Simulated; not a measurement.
We look at the formation energy of Mo2GeC (P6₃/mmc) from the elements. Reaction: C (graphite) + Ge (diamond) + 2 Mo (bcc) → Mo2GeC (P6₃/mmc). The sign is products less reactants. The value is per atom of the solid.

Mo2GeC (P6₃/mmc), 8 atoms in the cell; this is a structure built by hand that this text hasn't matched to a measured one; spin state with PBE: run without spin, k-point mesh 12×12×4 on the run's own vectors.
```yaml
crystal:
  lattice:
    - [3.09949, 0.00000, 0.00000]
    - [-1.54974, 2.68423, 0.00000]
    - [0.00000, 0.00000, 12.54623]
  atoms:
    - { symbol: Ge, position: [0.66667, 0.33333, 0.25000] }
    - { symbol: Ge, position: [0.33333, 0.66667, 0.75000] }
    - { symbol: Mo, position: [0.66667, 0.33333, 0.90988] }
    - { symbol: Mo, position: [0.33333, 0.66667, 0.09012] }
    - { symbol: Mo, position: [0.33333, 0.66667, 0.40988] }
    - { symbol: Mo, position: [0.66667, 0.33333, 0.59012] }
    - { symbol: C, position: [0.00000, 0.00000, 0.00000] }
    - { symbol: C, position: [0.00000, 0.00000, 0.50000] }
```

C (graphite, P6₃/mmc), 4 atoms in the cell, k-point mesh 18×18×6 on the run's own vectors. Conventional cell: a = b = 2.4650 Å, c = 6.7419 Å, α = β = 90.00°, γ = 120.00°.

Ge (diamond, Fd-3m), 2 atoms in the cell, k-point mesh 10×10×10 on the run's own vectors. Conventional cell: a = b = c = 5.700 Å, α = β = γ = 90.00°.

Mo (bcc, Im-3m), 1 atom in the cell; spin state with PBE: run without spin, k-point mesh 26×26×26 on the run's own vectors. Conventional cell: a = b = c = 3.131 Å, α = β = γ = 90.00°.

All numbers come from an electronic-structure code, plane waves with PAW, the program's default PAW set, cutoff 420 eV, 500 eV for r2SCAN. The structures are at rest with PBE+D3(BJ); other levels are single points on them. Neutral cells; Fermi-Dirac smearing of at most 0.10 eV in the solids, energies taken to zero width. The lattices are those relaxed with PBE+D3(BJ), so at other levels the solids can be strained, which adds to the spread. A dispersion term (D3(BJ), or D4 for r2SCAN) was computed beside these levels and is taken off wherever the name lacks it. Nuclei at rest; no vibrational terms. The structures are the rest points that the relaxations reached, not proven lowest.

Task: What is the computed value (PBE+D3(BJ))?

Result: -0.12 eV/atom, for C (graphite) + Ge (diamond) + 2 Mo (bcc) → Mo2GeC (P6₃/mmc).

Task: List the value at the remaining levels and say how far they part.

Result: 
```csv
Level,value (eV/atom),less PBE+D3(BJ)
r2SCAN,-0.06,0.06
r2SCAN+D4,-0.08,0.04
```

The levels shown span 0.06 eV/atom, from PBE+D3(BJ) (-0.12) to r2SCAN (-0.06).
